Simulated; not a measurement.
Defect: interstitial Be in 2H silicon carbide, charge state +2. All values below come from PBE, PAW (plane waves to 420 eV).

Cell of 72 host sites held at the relaxed PBE lattice; the Γ point alone; Fermi-Dirac width 0.01 eV, spin-restricted; finite-size errors left in. No zero-point or tunnelling terms. The host's phase is taken as given; its stability against other phases was not computed. The charge state is imposed; whether it is stable for some Fermi level was not computed. Sites that were not tried may lie lower.

Barriers: single points on a 2×2×2 k-point mesh shifted by half a step along c at the bands' geometries (they differ from the bands' own by up to 0.11 eV, and are uncertain by about as much).

Relaxed starting cell (atoms counted from 1):

```
CELL_PARAMETERS angstrom
      9.27650     0.00000     0.00000
     -4.63825     8.03368     0.00000
      0.00000     0.00000    10.14789
ATOMIC_POSITIONS crystal
  Si 0.22222 0.11071 0.24791
  Si 0.23558 0.11739 0.75879
  Si 0.22204 0.44456 0.24833
  Si 0.22224 0.44497 0.75008
  Si 0.22204 0.77668 0.24833
  Si 0.22224 0.77648 0.75008
  Si 0.55489 0.11026 0.25016
  Si 0.55516 0.11080 0.75129
  Si 0.55489 0.44383 0.25016
  Si 0.55516 0.44356 0.75128
  Si 0.55415 0.77668 0.24833
  Si 0.55376 0.77648 0.75007
  Si 0.88801 0.11071 0.24791
  Si 0.88132 0.11739 0.75879
  Si 0.88846 0.44383 0.25016
  Si 0.88792 0.44356 0.75129
  Si 0.88801 0.77650 0.24790
  Si 0.88133 0.76314 0.75878
  Si 0.11107 0.22263 0.00155
  Si 0.11213 0.22474 0.49118
  Si 0.10999 0.55460 0.99954
  Si 0.10963 0.55441 0.49932
  Si 0.11107 0.88764 0.00155
  Si 0.11213 0.88658 0.49118
  Si 0.44594 0.22257 0.00254
  Si 0.44461 0.22191 0.49903
  Si 0.44412 0.55460 0.99954
  Si 0.44430 0.55441 0.49932
  Si 0.44412 0.88873 0.99954
  Si 0.44430 0.88909 0.49932
  Si 0.77614 0.22257 0.00254
  Si 0.77680 0.22191 0.49903
  Si 0.77615 0.55277 0.00253
  Si 0.77680 0.55409 0.49902
  Si 0.77609 0.88764 0.00155
  Si 0.77397 0.88658 0.49118
  C  0.22203 0.11061 0.43728
  C  0.22285 0.11103 0.94201
  C  0.22236 0.44520 0.43818
  C  0.22114 0.44277 0.93744
  C  0.22236 0.77636 0.43818
  C  0.22114 0.77758 0.93744
  C  0.55489 0.11027 0.43910
  C  0.55510 0.11069 0.93923
  C  0.55489 0.44382 0.43910
  C  0.55510 0.44362 0.93923
  C  0.55352 0.77636 0.43818
  C  0.55595 0.77757 0.93744
  C  0.88809 0.11061 0.43728
  C  0.88769 0.11103 0.94200
  C  0.88845 0.44382 0.43910
  C  0.88803 0.44361 0.93923
  C  0.88810 0.77668 0.43728
  C  0.88769 0.77586 0.94200
  C  0.11065 0.22178 0.18892
  C  0.10597 0.21244 0.68750
  C  0.11072 0.55496 0.18836
  C  0.10995 0.55458 0.68811
  C  0.11065 0.88807 0.18892
  C  0.10598 0.89275 0.68749
  C  0.44461 0.22191 0.18976
  C  0.44657 0.22289 0.68842
  C  0.44376 0.55496 0.18836
  C  0.44415 0.55458 0.68811
  C  0.44376 0.88800 0.18836
  C  0.44415 0.88878 0.68811
  C  0.77681 0.22190 0.18976
  C  0.77583 0.22289 0.68842
  C  0.77681 0.55411 0.18975
  C  0.77583 0.55215 0.68842
  C  0.77694 0.88807 0.18892
  C  0.78628 0.89274 0.68750
  Be 0.99941 0.99931 0.65071
```
Cell charge +2.

End state 1 differs by these moves (Å; atoms that move under 0.08 Å are left out):

```
atom  element     Δx     Δy     Δz
----  -------  -----  -----  -----
2          Si  -0.07  -0.04  -0.19
14         Si   0.07  -0.04  -0.19
18         Si   0.00   0.09  -0.19
19         Si   0.00   0.10   0.06
23         Si   0.09  -0.05   0.06
35         Si  -0.09  -0.05   0.06
38          C  -0.07  -0.04  -0.05
50          C   0.07  -0.04  -0.05
54          C   0.00   0.08  -0.05
73         Be   0.00   0.00   2.53
```

What forward and backward barriers to end state 1 does PBE, PAW give?

forward 1.63 eV, backward 1.63 eV; at the saddle point atom 73 has neighbours 3 C at 1.90, 3 C at 2.44; 3 Si at 2.00 Å. The check of the saddle point's order was inconclusive, and it lies on a symmetry element of the cell, where a band can be held.
